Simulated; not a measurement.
Start of a relaxation of (Cu,Zn) alloy cell Cu7Zn (face-centred cubic start), prepared with a machine-learned potential:

```
CELL_PARAMETERS angstrom
      3.63727     3.63727     3.63629
      3.63568    -3.63568     3.63629
      3.63568    -3.63568    -3.63629
ATOMIC_POSITIONS crystal
  Cu 0.00041 0.75160 0.75202
  Cu 0.25000 0.99557 0.75124
  Zn 0.99254 0.50373 0.49627
  Zn 0.50746 0.24627 0.75373
  Cu 0.25000 0.75443 0.49876
  Cu 0.75000 0.50200 0.75200
  Cu 0.00041 0.24798 0.24840
  Cu 0.49959 0.99840 0.49798
  Cu 0.25000 0.50124 0.24557
  Cu 0.75000 0.24800 0.49801
  Cu 0.49573 0.75214 0.24786
  Cu 0.00428 0.99786 0.00214
  Cu 0.25000 0.24876 0.00443
  Cu 0.75000 0.00199 0.25200
  Cu 0.49959 0.50202 0.00160
  Cu 0.75000 0.74800 0.99801
```

Computed with r2SCAN (plane waves to 500 eV, PAW). No spin–orbit coupling. Its k-point mesh 6×6×6, Fermi–Dirac width 0.05 eV.

Held fixed: nothing of the cell; free forces relaxed under 0.03 eV/Å.

Question: What does it relax into, and how much energy is released?

Answer: The energy falls by 0.079 eV, and the end has space group Fmmm, which the start had and the run cannot lower.

```
CELL_PARAMETERS angstrom
      3.60883     3.60883     3.59423
      3.60212    -3.60212     3.59423
      3.60212    -3.60212    -3.59423
ATOMIC_POSITIONS crystal
  Cu 0.00019 0.75118 0.75137
  Cu 0.25000 0.99854 0.74988
  Zn 0.99350 0.50325 0.49675
  Zn 0.50650 0.24675 0.75325
  Cu 0.25000 0.75146 0.50012
  Cu 0.75000 0.50121 0.75121
  Cu 0.00019 0.24863 0.24882
  Cu 0.49981 0.99882 0.49863
  Cu 0.25000 0.49988 0.24854
  Cu 0.75000 0.24879 0.49879
  Cu 0.49666 0.75167 0.24833
  Cu 0.00334 0.99833 0.00167
  Cu 0.25000 0.25012 0.00146
  Cu 0.75000 0.00121 0.25121
  Cu 0.49981 0.50137 0.00118
  Cu 0.75000 0.74879 0.99879
```
